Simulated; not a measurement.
**Short convergence ladders for a (001) slab of HfS2 (cut from a parent of space group no. 164; 6 atoms in the cell)**

```
CELL_PARAMETERS angstrom
      3.64089     0.00000     0.00000
     -1.82045     3.15310     0.00000
      0.00000     0.00000    22.80129
ATOMIC_POSITIONS crystal
  Hf 0.00000 0.00000 0.37133
  S  0.33333 0.66667 0.43567
  S  0.66667 0.33333 0.30700
  Hf 0.00000 0.00000 0.62867
  S  0.33333 0.66667 0.69300
  S  0.66667 0.33333 0.56434
```

Base method: LDA (PW92), default PAW files made with PBE (plane waves).

Base settings: basis.ecutwfc = 420 eV; kpoints.mp_grid.grid = 7 7 1; hamiltonian.xc = lda; hamiltonian.pseudopotentials = {kind: paw} (the program's default PAW files); scf.occupations.method = fermi_dirac; scf.occupations.width = 0.05 eV.

The count of work is k-points × plane waves × bands × iterations; it is no time. 

**The vacuum**

The mesh stays at the base's, so the ladder's end is converged at best in this setting alone.

Only quantities that move along the ladder and can be compared are tabulated.

```csv
vacuum between outermost atoms (Å),free energy less the last step's (meV/atom),largest difference of a force vector from the last step's (eV/Å),gap on the mesh (eV),count of work / last
3.0,-19.09,0.092,0.868,0.31
4.0,-5.39,0.049,1.008,0.33
5.0,-0.77,0.010,1.028,0.40
6.0,-0.03,0.001,1.034,0.43
7.0,0.03,0.000,1.036,0.46
8.0,0.03,0.000,1.036,0.49
10.0,0.02,0.000,1.036,0.48
12.0,0.00,0.000,1.036,0.54
14.0,0.01,0.000,1.036,0.59
17.0,0.00,0.000,1.036,0.67
20.0,0.00,0.000,1.036,0.74
25.0,0.00,0.001,1.036,0.87
30.0,0.00,0.000,1.036,1.0
```

Smallest vacuum between outermost atoms (Å) that holds the gap on the mesh within 0.01 eV of the last step, with all finer ones: 5.0, at 0.40 of the last step's count of work; the step before is off by 0.029 eV.

Smallest vacuum between outermost atoms (Å) that holds the forces within 0.005 eV/Å of the last step, with all finer ones: 6.0, at 0.43 of the last step's count of work; the step before is off by 0.010 eV/Å.

Smallest vacuum between outermost atoms (Å) that holds the free energy within 2 meV/atom of the last step, with all finer ones: 5.0, at 0.40 of the last step's count of work; the step before is off by 5.4 meV/atom.

**The plane-wave cutoff**

The mesh stays at the base's, so the ladder's end is converged at best in this setting alone.

Only quantities that move along the ladder and can be compared are tabulated.

```tsv
basis.ecutwfc	free energy less the last step's (meV/atom)	largest difference of a force vector from the last step's (eV/Å)	gap on the mesh (eV)	count of work / last
210 eV	1580.89	0.040	0.998	0.14
250 eV	397.12	0.009	1.019	0.18
295 eV	59.29	0.017	1.027	0.21
355 eV	3.61	0.005	1.035	0.28
420 eV	1.05	0.000	1.036	0.35
505 eV	0.48	0.000	1.037	0.47
630 eV	0.15	0.000	1.037	0.65
840 eV	0.00	0.000	1.037	1.0
```

Coarsest basis.ecutwfc that holds the gap on the mesh within 0.02 eV of the last step, with all finer ones: 250 eV, at 0.18 of the last step's count of work; the step before is off by 0.039 eV.

Coarsest basis.ecutwfc that holds the free energy within 2 meV/atom of the last step, with all finer ones: 420 eV, at 0.35 of the last step's count of work; the step before is off by 3.6 meV/atom.

Coarsest basis.ecutwfc that holds the forces within 0.005 eV/Å of the last step, with all finer ones: 420 eV, at 0.35 of the last step's count of work; the step before is off by 0.005 eV/Å.

On the base run: the starting cell has typed, rounded lattice constants, without a prior relaxation at this level. The slab is cut from that crystal, and its faces are unrelaxed. Its lattice was rescaled by up to half a per cent. Spin-orbit coupling is off. Spin polarisation is off, though cut faces can carry moments; a gap of a slab can lie between surface states. Another mesh or the band path of this cell gives a smaller gap, so this value is not converged in the mesh.

Keys are those of the program.
